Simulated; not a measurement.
A one-dimensional Cd body, 2 atoms a period, off equilibrium:

```xyz
2
Lattice="13.0000 0.0000 0.0000 0.0000 11.0000 0.0000 0.0000 0.0000 4.2460" Properties=species:S:1:pos:R:3 pbc="T T T"
Cd     5.6093     5.5000     0.0000
Cd     7.3907     5.5000     2.1230
```

Level of theory: PBE (plane waves to 420 eV, PAW). Mesh 1×1×72. No spin polarisation. Isolated but for its images some 11 Å away. A hypothetical model. Fermi–Dirac width 0.02 eV.

Q: What forces act on the atoms (eV/Å, in the order given)?

A: 
```csv
atom,Fx,Fy,Fz
Cd1,-0.911,0.000,0.000
Cd2,0.911,0.000,0.000
```
